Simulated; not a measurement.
Surface energy of the (10-11) surface of W2C in its 1x1 cell (cut with top plane W, bottom plane W), outermost plane spacing 0.57 Å in the ideal cut, worked from total energies, which count from the potentials' own zero.

Level of theory: PBEsol, at the PBE geometry (plane waves to 420 eV, PAW).

Slab: 36 atoms, C12W24, 12.6 Å thick at the start; k 8x6x1, smearing 0.1 eV, dipole-corrected; single point; on the structure that PBE left under its start's symmetry; no spin, no spin-orbit, no U.

```
quantity                                                value
--------------------------------------------  ---------------
slab, C12W24                                  -249106.6770 eV
bulk cell, C3W6, on the slab's in-plane mesh   -62280.0697 eV
area of one face                                    34.548 Å²
```

### Question
What surface energy follows, as the mean over the slab's two faces?

### Answer
the slab holds N = 4 bulk cells, so E(slab) − N·E(bulk) = 13.602 eV. Divided by 2A = 69.10 Å² this is 196.9 meV/Å², and with 1 eV/Å² = 16.02 J/m², γ = 3.15 J/m².
